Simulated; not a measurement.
Take CsPbCl$_{3}$ in the cubic perovskite structure (space group Pm-3m, No. 221) as the base.

```
CELL_PARAMETERS angstrom
      5.73561     0.00000     0.00000
      0.00000     5.73561     0.00000
      0.00000     0.00000     5.73561
ATOMIC_POSITIONS crystal
  Cs 0.00000 0.00000 0.00000
  Pb 0.50000 0.50000 0.50000
  Cl 0.50000 0.00000 0.50000
  Cl 0.00000 0.50000 0.50000
  Cl 0.50000 0.50000 0.00000
```

Cartesian axes are those of the cell as printed.

Level of theory: PBE/PAW, no SOC.

It is then changed as follows: the cell is compressed by 2.40 % along z with no lateral relaxation; the atoms relax in the strained cell.

Task: Predict the stress tensor and what it implies for the stiffness.

Result: Stress of the strained cell less that of the base (GPa, compression positive):
```
   0.21    0.00    0.00
   0.00    0.21    0.00
   0.00    0.00    1.37
```

Then −Δσ_ii/ε with ε = -0.0240 gives secant stiffness values (nonlinear terms included at this strain): C33 ≈ 57 GPa.

Whether these cells are dynamically stable was not tested. Many cubic perovskites are stable only at high temperature; tilts and polar distortions were not tested. This is not the structure that CsPbCl3 has at room temperature and ambient pressure.
